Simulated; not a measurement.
Start of a relaxation of CaF2-ML on HfS2 (HfS2 octahedral (1T); facing atoms over hollows or bridges; CaF2-ML a predicted or substrate-bound sheet, here free; layers strained to one cell):

```xyz
6
Lattice="3.6177 0.0000 0.0000 -1.8089 3.1330 0.0000 0.0000 0.0000 25.9000" Properties=species:S:1:pos:R:3 pbc="T T T"
S      1.8089     1.0443     9.0000
Hf     0.0000     0.0000    10.4500
S      0.0000     2.0887    11.9000
F      1.8089     1.0443    15.0000
Ca     0.0000     2.0887    15.9500
F      0.0000     0.0000    16.9000
```

Method: PBE+D3(BJ) (plane waves to 420 eV, PAW). Spin–orbit coupling is left out. Its k-point mesh 9×9×1, Fermi–Dirac width 0.01 eV. A dipole correction is on.

Held fixed: the whole cell; free forces relaxed under 0.012 eV/Å.

Question: What does it relax into, and how much energy is released?

Answer: The energy falls by 0.030 eV, and the end has space group P3m1, which the start had and the run cannot lower; the largest move of an atom within the cell is 0.248 Å (F6).

```xyz
6
Lattice="3.6177 0.0000 0.0000 -1.8089 3.1330 0.0000 0.0000 0.0000 25.9000" Properties=species:S:1:pos:R:3 pbc="T T T"
S      1.8089     1.0443     9.2388
Hf     0.0000     0.0000    10.6933
S      0.0000     2.0887    12.1441
F      1.8089     1.0443    14.7682
Ca     0.0000     2.0887    15.7032
F      0.0000     0.0000    16.6525
```
